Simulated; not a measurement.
A structure of Tl 2H with hex-I2 stacking, 14 layers off equilibrium:

```xyz
14
Lattice="3.5919 0.0000 0.0000 -1.7960 3.1107 0.0000 0.0000 0.0000 39.4299" Properties=species:S:1:pos:R:3 pbc="T T T"
Tl     0.0000     0.0000     0.0000
Tl     0.0000     2.0738     2.8164
Tl     0.0000     0.0000     5.6329
Tl     0.0000     2.0738     8.4493
Tl     0.0000     0.0000    11.2657
Tl     0.0000     2.0738    14.0821
Tl     0.0000     4.1476    16.8985
Tl     0.0000     0.0000    19.7150
Tl     0.0000     4.1476    22.5314
Tl     0.0000     0.0000    25.3478
Tl     0.0000     4.1476    28.1642
Tl     0.0000     0.0000    30.9807
Tl     0.0000     4.1476    33.7971
Tl     0.0000     2.0738    36.6135
```

Calculation: PBE (plane waves to 420 eV, PAW). No spin–orbit coupling. Its k-point mesh 27×27×3, Fermi–Dirac width 0.1 eV.

Problem. What forces act on the atoms (eV/Å, in the order given), and what is the pressure?

Solution. 
```tsv
atom	Fx	Fy	Fz
Tl1	0.000	0.000	0.013
Tl2	0.000	0.000	-0.011
Tl3	0.000	0.000	0.000
Tl4	0.000	0.000	0.011
Tl5	0.000	0.000	-0.013
Tl6	0.000	0.000	-0.065
Tl7	0.000	0.000	0.065
Tl8	0.000	0.000	0.013
Tl9	0.000	0.000	-0.011
Tl10	0.000	0.000	0.000
Tl11	0.000	0.000	0.011
Tl12	0.000	0.000	-0.013
Tl13	0.000	0.000	-0.065
Tl14	0.000	0.000	0.065
```

Pressure: -0.06 GPa.
